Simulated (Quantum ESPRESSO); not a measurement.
A working Quantum ESPRESSO input for a (101) slab of CsI (cut from a parent of space group no. 221; 6 atoms in the cell) (DFT, PBE, plane waves, PseudoDojo standard norm-conserving (PBE) pseudopotentials):

```fortran
&control
    calculation = 'scf'
    prefix = 'run'
    outdir = './tmp'
    pseudo_dir = './'
    tprnfor = .true.
    tefield = .true.
    dipfield = .true.
/
&system
    ibrav = 0
    nat = 6
    ntyp = 2
    ecutwfc = 70
    occupations = 'smearing'
    smearing = 'gauss'
    degauss = 0.0147
    edir = 3
    emaxpos = 0.971
    eopreg = 0.05
    eamp = 0.0
/
&electrons
    conv_thr = 1.0d-10
    mixing_beta = 0.3
    mixing_mode = 'local-TF'
/
ATOMIC_SPECIES
Cs   132.9055  Cs.upf
I    126.9045  I.upf
ATOMIC_POSITIONS angstrom
Cs    0.0964112299    4.9055223562    7.9913474712
Cs   -0.0145787813    1.7018450963   11.3019636640
Cs   -0.0356515348    4.9032461832   14.5233193368
I     2.2771729748    1.6425392429    8.0285205232
I     2.3335660333    5.0174177031   11.3052855112
I     2.3408950782    1.6222450160   14.6423634936
K_POINTS automatic
3 2 1  0 0 0
CELL_PARAMETERS angstrom
   4.6652100000     0.0000000000     0.0000000000
   0.0000000000     6.5976030000     0.0000000000
   0.0000000000     0.0000000000    22.5976000000
```

The run converged in 29 iterations: free energy E − TS -2973.3175 eV; top of the valence band (on the code's own zero) -1.36 eV; gap on the k-point mesh 3.12 eV; largest force (vector length) 0.117 eV/Å. Each of these slips is then made, one at a time:

(1)
```diff
-    nat = 6
+    nat = 7
+Cs    0.0575220393    5.0519957404   14.4274603176
```

(2)
```diff
-    nat = 6
+    nat = 5
```

Question: Predict the outcome of each change.

Answer: 
(1) A second Cs atom entered almost on top of the third one, at slightly different coordinates. The run converged in 49 iterations without an error; against the sound input the largest force goes from 0.117 to 23140 eV/Å and no clean gap remains on the mesh (levels overlap or are partly filled), against 3.12 eV before. The full log also holds: “c_bands:  2 eigenvalues not converged”.

(2) An atom count that does not match the list of atoms. The run converged in 26 iterations without an error; against the sound input the largest force goes from 0.117 to 0.173 eV/Å and no clean gap remains on the mesh (levels overlap or are partly filled), against 3.12 eV before. The full log also holds: “Warning: card I     2.3408950782    1.6222450160   14.6423634936 ignored”.

The starting cell comes from a database of computed structures (which also holds hypothetical and non-ambient phases and stackings), without a prior relaxation at this level. The slab is cut from that crystal, and its faces are unrelaxed. Its atoms were displaced at random. Spin-orbit coupling is off. Spin polarisation is off, though cut faces can carry moments; a gap of a slab can lie between surface states.

Left out of this page: 3 runs of the series outside the window shown, repeating another row's setting, or not comparable.
